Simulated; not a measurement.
**By hand: formation energy of LaFeGeH (P4/nmm) from the elements**

Consider the formation energy of LaFeGeH (P4/nmm) from the elements. Reaction: La (P6₃/mmc) + Ge (diamond) + Fe (bcc) + 1/2 H2 (gas) → LaFeGeH (P4/nmm). The sign is products less reactants. The value is per atom of the solid.

LaFeGeH (P4/nmm), 8 atoms in the cell; this is a structure built by hand that this text hasn't matched to a measured one; spin state with PBE: parallel moments, net moment 3.8 μB a cell. Conventional cell: a = b = 3.985 Å, c = 8.424 Å, α = β = γ = 90.00°.

Fe (bcc, Im-3m), 1 atom in the cell; spin state with PBE: net moment 2.2 μB a cell.

Setting: static, neutral cells (PAW) whose structures rest at the PBE level. The program runs with its default PAW set. A dispersion term (D3(BJ), or D4 for r2SCAN) was computed beside these levels and is taken off wherever the name lacks it. Spin-orbit coupling is left out. Spin states are those reached from the starting moments, not proven ground states. Where moments are parallel, another order may lie lower.

Total energies of the cells in eV, at zero smearing width. They compare only within one column; the weights balance every element.

```csv
cell,atoms,weight,PBE
LaFeGeH (P4/nmm),8,+2,-30087.16580
La (P6₃/mmc),4,−1,-25000.38286
Ge (diamond),2,−2,-8589.96473
Fe (bcc),1,−4,-4480.48514
H2 (gas),2,−2,-31.74439
```

PBE: 2 × (-30087.16580) − (-25000.38286) − 2 × (-8589.96473) − 4 × (-4480.48514) − 2 × (-31.74439) = -8.590 eV; dividing by 16 atoms gives -0.54 eV/atom.

What follows from the PBE value: A formula unit of LaFeGeH has 4 atoms, so it forms with -0.5369 × 4 = -2.148 eV, or -207.2 kJ/mol at 96.485 kJ/mol per eV.
